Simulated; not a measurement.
Al on monolayer 1H WS2, one in a 3x3 cell, energies for each (79.2 Å²). Energies are against an atom of fcc Al, without zero-point or thermal terms; each row is named by its start.

Host crystal: monolayer 1H WS2, with a band gap (PBE, scalar-relativistic without spin-orbit coupling).

These are PBE (plane waves to 420 eV, PAW) values and carry that method's errors.

Model: 28-atom slab, 2x2x1 mesh, Fermi-Dirac 0.01 eV, dipole correction, 1 atoms held, the rest relaxed; each run with such symmetry as its start has; spin-polarised, no spin-orbit, no U, no dispersion correction.

A negative adsorption energy means that the adsorbate is more stable on the surface than in its reference. Starts that drift may end in the same place. Heights count from the host atoms within 0.3 Å of the top one. Moments of ungapped slabs depend on the mesh.

```json
[
 {"starting site": "top S", "E_ads (eV)": "2.67", "height (Å)": "2.42", "nearest host atom (Å)": "S 2.45", "bonded to": "S", "change of the vacuum step (eV)": "-0.64", "lateral drift (Å)": "0.0", "moment (μB)": "0.5"},
 {"starting site": "over W at depth 1.6 Å", "E_ads (eV)": "2.32", "height (Å)": "1.82", "nearest host atom (Å)": "S 2.60", "bonded to": "3 S", "change of the vacuum step (eV)": "-0.53", "lateral drift (Å)": "0.0", "moment (μB)": "1.0"},
 {"starting site": "hollow S-S-S", "E_ads (eV)": "2.53", "height (Å)": "2.03", "nearest host atom (Å)": "S 2.71", "bonded to": "3 S", "change of the vacuum step (eV)": "-0.56", "lateral drift (Å)": "0.0", "moment (μB)": "0.9"},
 {"starting site": "bridge S-S (span 3.2 Å)", "E_ads (eV)": "2.31", "height (Å)": "1.84", "nearest host atom (Å)": "S 2.57", "bonded to": "2 S", "change of the vacuum step (eV)": "-0.51", "lateral drift (Å)": "0.8", "moment (μB)": "0.0"}
]
```
